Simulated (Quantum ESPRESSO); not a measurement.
## Short convergence ladders for a (001) slab of NaCl (cut from a parent of space group no. 225; 4 atoms in the cell)

```
CELL_PARAMETERS angstrom
      4.00005     0.00000     0.00000
     -4.00005     4.00005     0.00000
      0.00000     0.00000    16.82850
ATOMIC_POSITIONS crystal
  Cl 0.00000 0.50000 0.58404
  Cl 0.00000 0.00000 0.41596
  Na 0.00000 0.00000 0.58404
  Na 0.00000 0.50000 0.41596
```

Base method: PBE, GBRV 1.5 ultrasoft (PBE) pseudopotentials (plane waves; Quantum ESPRESSO).

Base settings: ecutwfc = 40 Ry; ecutrho = 200 Ry; occupations = smearing; smearing = fd; degauss = 0.000734986 Ry; mixing_mode = local-TF; potentials = {Cl: cl_pbe_v1.4.uspp.F.UPF, Na: na_pbe_v1.5.uspp.F.UPF}; K_POINTS = automatic 4 4 1 0 0 0; conv_thr = 1e-10 Ry; mixing_beta = 0.3.

The count of work is k-points × plane waves × bands × iterations; it is no time. Core times come from one kind of shared machine, to one figure; runs under 30 s give none.

**The k-point mesh**

Only quantities that move along the ladder and can be compared are tabulated.

```csv
K_POINTS,free energy less the last step's (meV/atom),largest difference of a force vector from the last step's (eV/Å),gap on the mesh (eV),count of work / last,core time / last (rough)
automatic 2 2 1 0 0 0,47.71,0.041,4.820,0.035,0.1
automatic 4 4 1 0 0 0,0.37,0.000,4.876,0.065,0.2
automatic 5 5 1 0 0 0,0.04,0.000,4.877,0.065,0.1
automatic 22 22 1 0 0 0,0.00,0.000,4.877,1.0,1
```

Coarsest K_POINTS that holds the forces within 0.005 eV/Å of the last step, with all finer ones: automatic 4 4 1 0 0 0, at 0.065 of the last step's count of work and about 0.2 of the last step's time; the step before is off by 0.041 eV/Å.

Coarsest K_POINTS that holds the free energy within 5 meV/atom of the last step, with all finer ones: automatic 4 4 1 0 0 0, at 0.065 of the last step's count of work and about 0.2 of the last step's time; the step before is off by 48 meV/atom.

**The depth of the slab**

The mesh stays at the base's, so the ladder's end is converged at best in this setting alone.

Only quantities that move along the ladder and can be compared are tabulated.

| atoms | gap on the mesh (eV) | count of work / last | core time / last (rough) |
|---|---|---|---|
| 4 | 4.876 | 0.030 | 0.08 |
| 8 | 4.886 | 0.095 | 0.2 |
| 12 | 4.900 | 0.24 | 0.3 |
| 20 | 4.908 | 1.0 | 1 |

State of the gap on the mesh at the end of the ladder: still drifting one way, by 0.022 eV over the last two steps, so the last step is no safe reference.

On the base run: the starting cell has typed, rounded lattice constants, without a prior relaxation at this level. The slab is cut from that crystal, and its faces are unrelaxed. Its lattice was rescaled by up to half a per cent. Spin polarisation is off, as suits a closed-shell salt with non-polar faces; a gap of a slab can lie between surface states.
